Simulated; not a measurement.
Defect migration in Al2ZnTe4 (I-4): interstitial H, charge state +1. Calculation: PBE, PAW (plane waves to 420 eV).

56-site cell at the relaxed PBE lattice, the Γ point alone, smearing 0.01 eV, spin-restricted, no finite-size correction. Energies are static. Spin-orbit coupling is left out. The charge state is imposed; whether it is stable for some Fermi level was not computed. Sites that were not tried may lie lower.

Barriers: single points on a 2×2×2 k-point mesh shifted by half a step at the bands' geometries (they differ from the bands' own by up to 0.05 eV, and are uncertain by about as much).

The step: a concerted move, in which H travels most. Atoms about the jump, Cartesian Å from the middle of the jump, before and after:

```
atom     x0     y0     z0     x1     y1     z1
----  -----  -----  -----  -----  -----  -----
H1     0.60   1.03   0.36  -0.60  -1.03  -0.36
Te2    0.51  -0.91  -1.64   0.59  -0.99  -1.57
Zn3   -1.55   0.23  -0.43  -1.41   1.13   0.43
Te4    0.56   2.23   1.57   0.54   2.31   1.69
Al5    1.98  -2.44   0.01   2.15  -2.56   0.04
Al6    2.11   0.58   3.11   2.03   0.56   3.03
Al7    2.13   3.78  -0.04   2.05   3.69  -0.02
Te8    3.46   2.10  -1.57   3.44   2.08  -1.59
Te9   -2.54  -1.06   1.60  -2.54  -0.94   1.64
Te10   3.56  -0.99   1.57   3.61  -1.00   1.57
Te11  -2.74   2.17  -1.69  -2.69   2.12  -1.60
```

### Question
Give the saddle-point geometry and the barrier.

### Answer

| atom | x | y | z |
|---|---|---|---|
| H1 | 0.45 | 0.45 | -0.13 |
| Te2 | 0.71 | -0.86 | -1.58 |
| Zn3 | -1.50 | 0.68 | 0.04 |
| Te4 | 0.51 | 2.00 | 1.39 |
| Al5 | 2.08 | -2.49 | 0.05 |
| Al6 | 2.04 | 0.50 | 3.04 |
| Al7 | 2.05 | 3.68 | -0.07 |
| Te8 | 3.48 | 2.09 | -1.60 |
| Te9 | -2.55 | -1.06 | 1.64 |
| Te10 | 3.64 | -1.03 | 1.61 |
| Te11 | -2.75 | 2.15 | -1.68 |
It lies 0.44 eV above the start and 0.44 eV above the end. The saddle point's order was not checked.
